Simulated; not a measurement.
**La₂O₃ (space group P-3m1, No. 164)**

```cif
data_La2O3
_chemical_formula_sum 'La2 O3'
_space_group_name_H-M_alt 'P 1'
_space_group_IT_number 1
_cell_length_a 3.90646
_cell_length_b 3.90646
_cell_length_c 6.03942
_cell_angle_alpha 90.000
_cell_angle_beta 90.000
_cell_angle_gamma 120.000
loop_
_space_group_symop_operation_xyz
  'x, y, z'
loop_
_atom_site_label
_atom_site_type_symbol
_atom_site_fract_x
_atom_site_fract_y
_atom_site_fract_z
_atom_site_occupancy
La1 La 0.33333 0.66667 0.24534 1
La2 La 0.66667 0.33333 0.75466 1
O1 O 0.00000 0.00000 0.00000 1
O2 O 0.33333 0.66667 0.64608 1
O3 O 0.66667 0.33333 0.35392 1
```

Level of theory: PBEsol, scalar-relativistic without spin-orbit coupling, earlier PAW set. k-mesh 10×10×6 (Γ-centred); smearing 0.05 eV (Fermi–Dirac).

| Item | Result |
|---|---|
| Volume per atom | 15.96 Å³ |
| Density | 6.78 g/cm³ |
| Band gap | 3.77 eV, indirect, from a point on the H–A line (0.262, 0.262, 0.5) → K; the valence band at L is only 0.003 eV lower |
| Electron mass | 1.3 mₑ |
| Total energy | -2803.025 eV/atom (σ→0; compares only within this code and set-up) |

Masses are band curvatures over ±0.01 Å⁻¹ around the edge. Semilocal Kohn–Sham gaps tend to fall short of experiment. Stability against distortions was not tested.
